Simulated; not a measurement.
**Amorphous Al32O48**

The cell was made by melting and quenching with the CHGNet potential and then relaxed with DFT. O atoms were pushed apart under 1.9 Å during the dynamics, to hinder bonds among them. The hot cell started wider than the set density and was brought back towards it in steps. It is the lowest in DFT energy of 2 quenches. It is a model cell: composition and starting density were chosen by hand, and all elements were melted together. No dispersion term was used. It was annealed in between by ab initio MD, 161 steps of 2.0 fs from 1650 K.

Methods: PBE, scalar-relativistic without spin-orbit coupling; r2SCAN, scalar-relativistic without spin-orbit coupling; HSE06, scalar-relativistic without spin-orbit coupling. Geometry, pressure, stress and energy are those of the PBE run. Its sampling: a 2×2×2 Γ-centred mesh; Fermi-Dirac width 0.02 eV; no spin polarisation. Other functionals are single points at the zone centre (r2SCAN at 500 eV; exact exchange cut at the cell's faces), free to take moments where seeds were set. At PBE the levels at the filled edge of the gap are localised (band-tail or defect states), and the nearest spread-out levels lie 3.8 eV apart at the zone centre.

The number of atoms in the cell comes out as 80 and the density (volume relaxed, without dispersion) is 3.00 g/cm^3. The volume per atom is 11.27 Å³ and the pressure on a 2×2×2 Γ-centred mesh is 0.06 GPa. The largest force and stress component on that mesh (the relaxation ran on the zone centre alone) is 0.04 eV/Å and 4.1 GPa and the energy relative to corundum (lowest mix at this level among the phases computed, not always the ambient ones) is 0.181 eV/atom. The level gap on a 2×2×2 Γ-centred mesh (PBE) comes out as 3.28 eV and the level gap at the zone centre (PBE) is 3.28 eV. The level gap at the zone centre (r2SCAN) is 3.90 eV and the level gap at the zone centre (HSE06) is 4.97 eV.

Neighbours within Al-Al 2.66 Å, Al-O 2.32 Å, O-O 1.58 Å count as bonded. Two cations that share two anions don't count as bonded, nor two that share one unless they lie closer than Al-Al 2.59 Å.

* **Mean coordination of Al by anions**: 4.50 (18 with 4, 12 with 5, 2 with 6)
* **Mean coordination of O**: 3.00 (3 with 2, 42 with 3, 3 with 4)
* **Mean Al-O bond**: 1.848 Å (spread 0.095 Å, 144 counted)
* **Bond angle at Al**: mean 107.4°, spread 22.4°

Its density started from a set value of 3.05 g/cm³. Cooling (nominally 83 K/ps over its main leg) ran many orders faster than in experiment, which tends to leave more defects and strain. A cell of this size samples the disorder only roughly. The volume was free in the relaxation, at fixed shape. Stress components on the final sampling reach 4.1 GPa.
